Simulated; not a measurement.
Consider the following.

```xyz
2
Lattice="0.0000 2.9535 2.9535 2.9996 0.0000 2.9535 2.9996 2.9535 0.0000" Properties=species:S:1:pos:R:3 pbc="T T T"
P      4.4994     4.4303     4.4303
In     0.0000     0.0000     0.0000
```

This is zinc-blende InP stretched along x, with the other cell strains held at zero. No spin polarisation.

The values are results of an electronic-structure code, r2SCAN, PAW, cutoff 500 eV, scalar-relativistic without spin-orbit coupling, not measurements. Γ-centred 10×10×10 mesh, Fermi–Dirac width 0.05 eV.

**Question.** Predict the band gap, valence-band top at Γ, electron mass and space group.

**Answer.** The band gap is 0.91 eV and the valence-band top at Γ (three highest levels, from the VBM) is 0.00, 0.00, -0.08 eV. The electron mass (principal values) is 0.067, 0.067, 0.070 mₑ and the space group comes out as I-4m2 (No. 119).

Masses are band curvatures over ±0.01 Å⁻¹ around the edge. The cell was held fixed at this strain, which lowers the symmetry from that of cubic zinc blende and splits the valence-band top.
